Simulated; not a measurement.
A computed series for Ge: point defects

Consider an 8-atom supercell of Ge in the diamond structure (space group Fd-3m, No. 227; a = 5.7617 Å) at its relaxed geometry.

One neutral defect a cell, atoms relaxed at fixed cell.

Computed with plane-wave PAW DFT at the PBE level (unnamed code 420 eV), spin-orbit coupling left out.

| change | largest displacement of a host atom from its site in the perfect cell | pressure |
|---|---|---|
| perfect supercell | – | 0.0 GPa |
| Ge interstitial (started 2.35 Å from the nearest host atom), symmetric start | 0.07 Å | 9.9 GPa |
| Ni on a Ge site | ? | -3.0 GPa |
| Li interstitial (started 2.49 Å from the nearest host atom) | ? | ? |
| Sn on a Ge site | 0.09 Å | 3.9 GPa |
| Ge vacancy | 0.69 Å | ? |

**Question.** Complete the table.

**Answer.** 
- Ni on a Ge site, largest displacement of a host atom from its site in the perfect cell: 0.12 Å
- Li interstitial (started 2.49 Å from the nearest host atom), largest displacement of a host atom from its site in the perfect cell: 0.06 Å
- Li interstitial (started 2.49 Å from the nearest host atom), pressure: 4.1 GPa
- Ge vacancy, pressure: -0.8 GPa

The magnetic state is the one reached from the starting moments; the real material's order can differ, and small cells can't hold many antiferromagnetic ones. In so small a cell the defect repeats every few ångströms: this is an ordered compound, not a dilute defect. Defects with a symmetric start kept the site's symmetry and may sit on a saddle; the others started slightly shaken. Seeded moments were not kept for Ni on a Ge site. Spin-polarised in the final run: Ni on a Ge site; the other runs are not.
